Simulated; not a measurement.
Consider TeO2 (space group P4_12_12, No. 92, within a tolerance of 0.01 Å; a = 4.844 Å, b = 4.847 Å, c = 7.706 Å).

Method: plane-wave PAW DFT at the r2SCAN level (unnamed code 500 eV), no spin-orbit coupling, earlier PAW set.

Before the change:

```
Quantity               Value
-------------------  -------
Band gap             3.52 eV
Smallest direct gap  3.56 eV
```

Modification: every lattice vector is stretched by 2.17 %; the atoms relax in the strained cell.

Q: What does the calculation give for the band gap and smallest direct gap after the change?

A: The band gap decreases by 0.07 eV, from 3.52 eV to 3.45 eV; the smallest direct gap shrinks by 0.09 eV, from 3.56 eV to 3.47 eV.

Spin-orbit coupling, missing from the scalar runs, can matter with Te. Stability against distortions was not tested.
